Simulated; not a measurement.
Step 5 of the relaxation of an F atom off centre in an Ir vacancy in fcc Ir, charge 0: positions (Å) and forces (eV/Å). These are PBE, PAW (plane waves to 420 eV) values and carry that method's errors. 6×6×6 shifted k-points, no spin polarisation. The relaxation began from host sites. No random moves were made, so the site's symmetry is held. Other starts of this defect can end lower.

```
32
Lattice="7.7420 0.0000 0.0000 0.0000 7.7420 0.0000 0.0000 0.0000 7.7420" Properties=species:S:1:pos:R:3:forces:R:3 pbc="T T T"
Ir     0.0124     1.9532     1.9532   -0.0072    0.0343    0.0343
Ir     1.9889     0.0000     1.9811    0.1485    0.0000    0.1426
Ir     1.9889     1.9811     0.0000    0.1485    0.1426    0.0000
Ir     0.0120     0.0000     3.8710    0.0034    0.0000    0.0000
Ir     0.0124     1.9532     5.7888   -0.0072    0.0343   -0.0343
Ir     1.9889     0.0000     5.7609    0.1485    0.0000   -0.1426
Ir     1.9552     1.9437     3.8710    0.0020    0.0342    0.0000
Ir     0.0120     3.8710     0.0000    0.0034    0.0000    0.0000
Ir     0.0124     5.7888     1.9532   -0.0072   -0.0343    0.0343
Ir     1.9552     3.8710     1.9437    0.0020    0.0000    0.0342
Ir     1.9889     5.7609     0.0000    0.1485   -0.1426    0.0000
Ir     0.0215     3.8710     3.8710    0.0153    0.0000    0.0000
Ir     0.0124     5.7888     5.7888   -0.0072   -0.0343   -0.0343
Ir     1.9552     3.8710     5.7982    0.0020    0.0000   -0.0342
Ir     1.9552     5.7982     3.8710    0.0020   -0.0342    0.0000
Ir     3.9064     0.0000     0.0000   -0.0942    0.0000    0.0000
Ir     3.9035     1.9380     1.9380    0.0190   -0.0019   -0.0019
Ir     5.8379     0.0000     1.9236    0.0514    0.0000   -0.0013
Ir     5.8379     1.9236     0.0000    0.0514   -0.0013    0.0000
Ir     3.8730     0.0000     3.8710   -0.0001    0.0000    0.0000
Ir     3.9035     1.9380     5.8039    0.0190   -0.0019    0.0019
Ir     5.8379     0.0000     5.8184    0.0514    0.0000    0.0013
Ir     5.8265     1.9297     3.8710    0.0054    0.0136    0.0000
Ir     3.8730     3.8710     0.0000   -0.0001    0.0000    0.0000
Ir     3.9035     5.8039     1.9380    0.0190    0.0019   -0.0019
Ir     5.8265     3.8710     1.9297    0.0054    0.0000    0.0136
Ir     5.8379     5.8184     0.0000    0.0514    0.0013    0.0000
Ir     3.9022     3.8710     3.8710   -0.0118    0.0000    0.0000
Ir     3.9035     5.8039     5.8039    0.0190    0.0019    0.0019
Ir     5.8265     3.8710     5.8123    0.0054    0.0000   -0.0136
Ir     5.8265     5.8123     3.8710    0.0054   -0.0136    0.0000
F      0.6578     0.0000     0.0000   -0.7951    0.0000    0.0000
```

The cell's energy here lies 0.11 eV above the relaxed end, reached after 8 steps.
